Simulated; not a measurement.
Band offsets of GaAs less GaP at a (001) junction, both in the zinc blende type on the lattice of GaP strained by +2 %, plain interfaces, from a 6/6 superlattice relaxed at PBE. Every level ran on that geometry; hybrids on coarser meshes.

Levels used, each named beside its values: PBE (plane waves to 420 eV, PAW); r2SCAN (plane waves to 500 eV, PAW); HSE06 (plane waves to 420 eV, PAW); HSE06 with spin-orbit coupling (plane waves to 420 eV, PAW). Geometries and values that name no level are of the first. Values not marked SOC have no spin–orbit coupling; PBE gaps are too small against experiment. Its k-point mesh 8×8×1, Fermi–Dirac width 0.01 eV. HSE06 ran on meshes of its own (5×5×4, 4×4×1, 4×4×3); its edges and gaps are taken over the mesh and over extra points off it, mostly where PBE has its edges.

```json
[
 {"level": "PBE", "valence offset (eV)": "+0.34", "conduction offset (eV)": "-0.65", "alignment": "type I"},
 {"level": "r2SCAN", "valence offset (eV)": "+0.34", "conduction offset (eV)": "-0.47", "alignment": "type I"},
 {"level": "HSE06 edges, PBE line-up", "valence offset (eV)": "[?]", "conduction offset (eV)": "[?]", "alignment": "[?]"},
 {"level": "HSE06", "valence offset (eV)": "[?]", "conduction offset (eV)": "[?]", "alignment": "–"},
 {"level": "HSE06+SOC", "valence offset (eV)": "[?]", "conduction offset (eV)": "[?]", "alignment": "[?]"}
]
```

Problem. Complete the blanks.

Solution. 
- HSE06 edges, PBE line-up, valence offset (eV): +0.36
- HSE06 edges, PBE line-up, conduction offset (eV): -0.54
- HSE06 edges, PBE line-up, alignment: type I
- HSE06, valence offset (eV): +0.41
- HSE06, conduction offset (eV): -0.50
- HSE06+SOC, valence offset (eV): +0.51
- HSE06+SOC, conduction offset (eV): -0.54
- HSE06+SOC, alignment: type I

Against the last row, PBE's valence offset differs by -0.17 eV and its conduction offset by -0.11 eV (PBE less that row).
